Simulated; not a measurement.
The reference is SrO in the rock salt structure (space group Fm-3m, No. 225; a = 5.1949 Å). Axes: x, y, z lie along the cube axes.

Method: DFT with PBE, PAW potentials and a 420 eV plane-wave cutoff, no SOC.

For the base:

| Item | Value |
|---|---|
| Pressure | 0.0 kbar |
| Smallest direct gap | 3.42 eV |

The change: compressive biaxial strain of 1.50 % in the plane normal to [001], as in epitaxy on a mismatched substrate; the out-of-plane cell vector and the atoms relax.

Question: How does this affect the pressure?

Answer: The pressure (mean of the normal stresses, compression positive) goes from zero to 19.9 kbar.

Question: Predict the new smallest direct gap.

Answer: The smallest direct gap shrinks by 0.08 eV (3.42 eV → 3.34 eV).

Question: Predict the new energy relative to the base.

Answer: The energy grows by 4.7 meV/atom.

Question: Estimate the effect on the ratio −ε⊥/ε∥.

Answer: The ratio −ε⊥/ε∥ amounts to 0.61.

No phonon test of stability was made.
